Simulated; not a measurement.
RuTa (1 0 0) on wurtzite AlN (1 0 0) (film strained to the substrate, started from cuts of the bulks and a machine-learned relaxation; slabs Al20N20 and Ta9Ru9, both on their formulas)

A periodic stack without vacuum, RuTa (1 0 0) on wurtzite AlN (1 0 0) (film strained to the substrate, started from cuts of the bulks and a machine-learned relaxation; slabs Al20N20 and Ta9Ru9): substrate slab Al20N20, film Ta9Ru9, surface cells [[0, 2], [-1, 0]] and [[0, 3], [-1, 0]], film strained by -2.0 and +2.3 %, outermost planes AlN/AlN and Ta/Ru as cut, which need not be the usual terminations.

The start was prepared with a machine-learned potential, and the result is one local minimum, with the in-plane cell held and forces under 0.04 eV/Å; the film can end far from its bulk form.

Calculation: PBE (plane waves to 420 eV, PAW). Spin–orbit coupling is left out; the runs are not spin-polarised; PBE gaps are too small against experiment. Its k-point mesh 3×8×1, Fermi–Dirac width 0.05 eV.

| Item | Value |
|---|---|
| interface area | 31.4 Å² |
| period | 23.70 Å |
| heights between the nearest atoms of the two slabs at the two interfaces | 1.83 and 1.96 Å |
| Al–Ta contacts across the interfaces within 1.22 times the sum of covalent radii | 9, mean 3.23 Å |
| Al–Ru contacts across the interfaces within 1.22 times the sum of covalent radii | 3, mean 2.73 Å |
| N–Ru contacts across the interfaces within 1.22 times the sum of covalent radii | 2, mean 2.11 Å |
| N–Ta contacts across the interfaces within 1.22 times the sum of covalent radii | 2, mean 2.11 Å |

```yaml
crystal:
  lattice:
    - [10.03557, -0.00345, 0.12265]
    - [-0.00034, 3.12870, 0.11637]
    - [3.63621, 2.20936, 23.84132]
  atoms:
    - { symbol: Al, position: [0.25039, 0.63176, 0.07591] }
    - { symbol: Al, position: [0.74847, 0.62669, 0.08089] }
    - { symbol: Al, position: [0.51909, 0.16381, 0.04290] }
    - { symbol: Al, position: [0.00492, 0.16207, 0.04480] }
    - { symbol: N, position: [0.43967, 0.62629, 0.08098] }
    - { symbol: N, position: [0.93617, 0.62510, 0.08226] }
    - { symbol: N, position: [0.19495, 0.16489, 0.04239] }
    - { symbol: N, position: [0.70857, 0.16251, 0.04474] }
    - { symbol: Al, position: [0.20629, 0.01582, 0.19260] }
    - { symbol: Al, position: [0.70452, 0.01337, 0.19507] }
    - { symbol: Al, position: [0.46902, 0.55075, 0.15723] }
    - { symbol: Al, position: [0.97143, 0.55086, 0.15714] }
    - { symbol: N, position: [0.39543, 0.01265, 0.19578] }
    - { symbol: N, position: [0.89578, 0.01335, 0.19510] }
    - { symbol: N, position: [0.16251, 0.55328, 0.15475] }
    - { symbol: N, position: [0.65911, 0.55030, 0.15779] }
    - { symbol: Al, position: [0.16219, 0.40264, 0.30673] }
    - { symbol: Al, position: [0.66022, 0.39982, 0.30964] }
    - { symbol: Al, position: [0.42561, 0.93733, 0.27171] }
    - { symbol: Al, position: [0.92571, 0.93830, 0.27068] }
    - { symbol: N, position: [0.35134, 0.39871, 0.31077] }
    - { symbol: N, position: [0.85119, 0.40020, 0.30924] }
    - { symbol: N, position: [0.11704, 0.93953, 0.26945] }
    - { symbol: N, position: [0.61596, 0.93703, 0.27205] }
    - { symbol: Al, position: [0.12101, 0.79109, 0.41917] }
    - { symbol: Al, position: [0.61345, 0.78603, 0.42457] }
    - { symbol: Al, position: [0.38127, 0.32277, 0.38726] }
    - { symbol: Al, position: [0.88089, 0.32510, 0.38476] }
    - { symbol: N, position: [0.30817, 0.78335, 0.42712] }
    - { symbol: N, position: [0.80437, 0.78695, 0.42341] }
    - { symbol: N, position: [0.07325, 0.32707, 0.38280] }
    - { symbol: N, position: [0.57116, 0.32352, 0.38668] }
    - { symbol: Al, position: [0.06040, 0.18062, 0.53059] }
    - { symbol: Al, position: [0.57693, 0.17044, 0.54201] }
    - { symbol: Al, position: [0.33263, 0.70500, 0.50591] }
    - { symbol: Al, position: [0.83777, 0.71245, 0.49808] }
    - { symbol: N, position: [0.24779, 0.16762, 0.54356] }
    - { symbol: N, position: [0.77405, 0.17096, 0.53997] }
    - { symbol: N, position: [0.02655, 0.71797, 0.49270] }
    - { symbol: N, position: [0.52757, 0.70896, 0.50279] }
    - { symbol: Ta, position: [0.15390, 0.08019, 0.62828] }
    - { symbol: Ta, position: [0.47159, 0.05062, 0.65694] }
    - { symbol: Ta, position: [0.83265, 0.08779, 0.62076] }
    - { symbol: Ru, position: [0.95645, 0.51233, 0.69626] }
    - { symbol: Ru, position: [0.25479, 0.50617, 0.70205] }
    - { symbol: Ru, position: [0.65899, 0.52054, 0.68706] }
    - { symbol: Ta, position: [0.07736, 0.93994, 0.76845] }
    - { symbol: Ta, position: [0.41313, 0.94067, 0.76780] }
    - { symbol: Ta, position: [0.76415, 0.94839, 0.76090] }
    - { symbol: Ru, position: [0.89455, 0.37757, 0.83186] }
    - { symbol: Ru, position: [0.19811, 0.37750, 0.83172] }
    - { symbol: Ru, position: [0.58686, 0.39174, 0.81743] }
    - { symbol: Ta, position: [0.02077, 0.79870, 0.91180] }
    - { symbol: Ta, position: [0.35874, 0.82027, 0.88902] }
    - { symbol: Ta, position: [0.69902, 0.81308, 0.89620] }
    - { symbol: Ru, position: [0.81227, 0.24874, 0.95975] }
    - { symbol: Ru, position: [0.19294, 0.25301, 0.95528] }
    - { symbol: Ru, position: [0.50685, 0.27068, 0.93869] }
```
